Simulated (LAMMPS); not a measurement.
Consider a symmetric tilt boundary about [1-10] in Ge (diamond structure), boundary plane (112) of one grain on (-1-12) of the other (0 K). The structure search used a cell one repeat long along the tilt axis, so reconstructions that double this period, which could pair up the threefold-coordinated atoms left in the boundary, were not covered.

Level of theory: classical force field (static), pair style tersoff, file SiCGe.tersoff (SiCGe.tersoff-Si(D)-Ge) (LAMMPS).

```
Item                                                                                                                      Result
-------------------------------------------------------------------------------------------------  -----------------------------
boundary energy (lowest found)                                                                                        0.985 J/m²
excess volume                                                                                                             0.31 Å
Σ                                                                                                                              3
rotation about the axis                                                                                                  70.53 °
disorientation (full cubic symmetry)                                                                                     60.00 °
largest excess energy of an atom                                                                                          1.0 eV
lattice constant at 0 K                                                                                                  5.657 Å
strongest segregation energy of Si (against a site inside a grain; negative favours the boundary)                       -0.06 eV
share of sites within 7 Å that bind Si by over 0.05 eV                                                                       9 %
cost                                                                                               very roughly 100 core-seconds
```

Potential: file SiCGe.tersoff of the LAMMPS distribution; its header cites Tersoff, Phys Rev B, 39, 5566 (1989).
